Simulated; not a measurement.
Start of a relaxation of a free linear chain of Ru atoms:

```
CELL_PARAMETERS angstrom
     11.00000     0.00000     0.00000
      0.00000    11.00000     0.00000
      0.00000     0.00000     4.60000
ATOMIC_POSITIONS crystal
  Ru 0.50000 0.50000 0.00000
  Ru 0.50000 0.50000 0.50000
```
Starting moments (μB, in the order of the record's atoms Ru Ru): 1.0 1.0.

Method: PBE (plane waves to 420 eV, PAW). Mesh 1×1×66. Collinear spin, started with parallel moments. One-dimensional cell, images about 11 Å apart. A hypothetical model. No Hubbard term is applied. Fermi–Dirac width 0.02 eV. The period is free; symmetry keeps the chain straight and evenly spaced, so pairing of atoms or a zigzag isn't tested.

### Question
What does it relax into, and how much energy is released?

### Answer
The free energy falls by 0.155 eV a period.

```
CELL_PARAMETERS angstrom
     11.00000     0.00000     0.00000
      0.00000    11.00000     0.00000
      0.00000     0.00000     4.40332
ATOMIC_POSITIONS crystal
  Ru 0.50000 0.50000 0.00000
  Ru 0.50000 0.50000 0.50000
```
